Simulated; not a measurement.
The parent structure is an 8-atom supercell of InSb in the zinc blende structure (space group F-43m, No. 216; a = 6.6350 Å) at its relaxed geometry.

All numbers come from an electronic-structure code, PBE, PAW, cutoff 420 eV, no spin-orbit coupling, earlier PAW set.

Base values:

| Item | Result |
|---|---|
| Pressure | 0.0 GPa |

Perturbation: one In atom is removed, atoms relaxed at fixed cell, starting from a slightly rattled geometry.

Question: How does this affect the largest displacement of a host atom from its site in the perfect cell?

Answer: The largest displacement of a host atom from its site in the perfect cell amounts to 0.89 Å. Of the four Sb atoms around the vacancy, two move towards it, and the other two move away and pair up at 2.94 Å from each other.

Question: Estimate the effect on the pressure.

Answer: The pressure goes from zero to -1.6 GPa.

In so small a cell the defect repeats every few ångströms: this is an ordered compound, not a dilute defect. All final runs are without spin polarisation. The defect cell is not spin-polarised.
